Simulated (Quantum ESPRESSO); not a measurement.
## Several settings converged on HRh (Fm-3m, 2 atoms in the cell)

```
CELL_PARAMETERS angstrom
      0.00000     2.02254     2.02254
      2.02254     0.00000     2.02254
      2.02254     2.02254     0.00000
ATOMIC_POSITIONS crystal
  H  0.50000 0.50000 0.50000
  Rh 0.00000 0.00000 0.00000
```
Moments meant for the start (each program seeds them in its own way; μB, in the order of the atoms H Rh): 0.0 1.0.

Base method: LDA (PZ), GBRV 1.5 ultrasoft (LDA) pseudopotentials (plane waves; Quantum ESPRESSO).

Base settings: ecutwfc = 40 Ry; ecutrho = 320 Ry; occupations = smearing; smearing = gauss; degauss = 0.0073499 Ry; nspin = 2; potentials = {H: h_lda_v1.4.uspp.F.UPF, Rh: rh_lda_v1.4.uspp.F.UPF}; K_POINTS = automatic 12 12 12 0 0 0; conv_thr = 1e-10 Ry; mixing_beta = 0.4.

The count of work is k-points × plane waves × bands × iterations; it is no time. Core times come from one kind of shared machine, to one figure; runs under 30 s give none.

**The k-point mesh at a smearing width of 0.02 eV**

In this ladder: degauss = 0.00147 Ry.

Only quantities that move along the ladder and can be compared are tabulated.

The net moments on the coarser meshes vanish on the two finest ones, so at this narrow width they are errors of the mesh and no sign that the crystal is magnetic.

```csv
K_POINTS,free energy less the last step's (meV/atom),pressure (GPa),net moment (μB/atom),count of work / last,core time / last (rough)
automatic 5 5 5 0 0 0,75.41,-11.28,0.520,0.0052,–
automatic 6 6 6 0 0 0,-38.58,-16.71,0.125,0.0083,–
automatic 7 7 7 0 0 0,18.46,-14.36,0.250,0.023,–
automatic 10 10 10 0 0 0,6.63,-15.47,0.185,0.13,0.2
automatic 15 15 15 0 0 0,1.61,-15.63,0.155,0.087,0.10
automatic 22 22 22 0 0 0,-0.37,-15.89,0.000,0.32,0.3
automatic 33 33 33 0 0 0,0.00,-15.92,0.000,1.0,1
```

Coarsest K_POINTS that holds the free energy within 2 meV/atom of the last step, with all finer ones: automatic 15 15 15 0 0 0, at 0.087 of the last step's count of work and about 0.10 of the last step's time; the step before is off by 6.6 meV/atom.

Coarsest K_POINTS that holds the net moment within 0.02 μB/atom of the last step, with all finer ones: automatic 22 22 22 0 0 0, at 0.32 of the last step's count of work and about 0.3 of the last step's time; the step before is off by 0.15 μB/atom.

Coarsest K_POINTS that holds the pressure within 1 GPa of the last step, with all finer ones: automatic 10 10 10 0 0 0, at 0.13 of the last step's count of work and about 0.2 of the last step's time; the step before is off by 1.6 GPa.

**The width of Fermi-Dirac smearing**

In this ladder: smearing = fd; K_POINTS = automatic 20 20 20 0 0 0.

Narrow widths need finer meshes than wide ones, so the last steps can hold mesh noise.

Only quantities that move along the ladder and can be compared are tabulated; pressure is left out, and the forces are zero by symmetry.

| degauss | free energy less the last step's (meV/atom) | energy extrapolated to zero width less the last step's (meV/atom) | core time / last (rough) |
|---|---|---|---|
| 0.073499 Ry | -937.57 | -157.31 | 0.7 |
| 0.036749 Ry | -282.51 | -49.66 | 0.8 |
| 0.02205 Ry | -109.93 | -19.66 | 0.8 |
| 0.0073499 Ry | 0.00 | 0.00 | 1 |

Widest degauss that holds the free energy within 5 meV/atom: not settled: the last two steps still differ by 110 meV/atom, over half the tolerance, so the ladder does not show it.

Widest degauss that holds the energy extrapolated to zero width within 2 meV/atom: not settled: the last two steps still differ by 20 meV/atom, over half the tolerance, so the ladder does not show it.

The extrapolation to zero width removes most of the smearing's effect on the energy.

**The SCF threshold**

The mesh stays at the base's, so the ladder's end is converged at best in this setting alone.

Only quantities that move along the ladder and can be compared are tabulated.

The net moments at loose thresholds are what is left of the starting moment when the SCF stops early; they vanish as the threshold is tightened, so they are convergence errors and not another magnetic state.

| conv_thr | free energy less the last step's (meV/atom) | net moment (μB/atom) | count of work / last |
|---|---|---|---|
| 0.0073 Ry | 6.33 | 0.260 | 0.20 |
| 7.3e-05 Ry | 0.38 | 0.080 | 0.40 |
| 7.3e-07 Ry | 0.00 | 0.005 | 0.53 |
| 7.3e-09 Ry | 0.00 | 0.000 | 0.73 |
| 1e-10 Ry | 0.00 | 0.000 | 0.87 |
| 7.3e-14 Ry | 0.00 | 0.000 | 1.0 |

Coarsest conv_thr that holds the free energy within 5 meV/atom of the last step, with all finer ones: 7.3e-05 Ry, at 0.40 of the last step's count of work; the step before is off by 6.3 meV/atom.

Coarsest conv_thr that holds the net moment within 0.01 μB/atom of the last step, with all finer ones: 7.3e-07 Ry; the step before is off by 0.080 μB/atom.

On the base run: the starting cell comes from a database of computed structures (which also holds hypothetical and non-ambient phases and stackings), without a prior relaxation at this level. Its lattice was rescaled by up to half a per cent. The starting moments vanished: the run ended non-magnetic. In the base run, with a pressure of about -16 GPa the cell is away from its equilibrium volume at this level.

Left out of this page: 2 runs of the series outside the window shown, repeating another row's setting, or not comparable.
